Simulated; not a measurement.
# Element substitutions in LuAlO3

Take LuAlO₃ (space group P6_3/mmc, No. 194; a = 3.3661 Å, c = 11.4733 Å; a cell from a computed database, its experimental status unchecked) as the base.

Each row replaces one element on all its sites; cell and atoms are relaxed.

All numbers come from PBEsol, no spin-orbit coupling.

```
change   band gap  shortest interatomic distance
-------  --------  -----------------------------
base      3.41 eV                        1.828 Å
Al → Tl   0.64 eV                        2.121 Å
Lu → Ta      zero                            ___
O → N        zero                        1.909 Å
```

**Question.** What belongs in the blanks?

**Answer.** 
- Lu → Ta, shortest interatomic distance: 1.738 Å

With Tl present, leaving out spin-orbit coupling can change the band edges. No phonon test of stability was made. As relaxed here, LuTlO3, TaAlO3 and LuAlN3 are hypothetical phases, not in the database extracts checked. No Hubbard U is applied, and correlation can decide whether such a compound is a metal. The final runs are not spin-polarised. TaAlO3 changed shape or symmetry markedly on relaxing and may have left the parent's structure type.
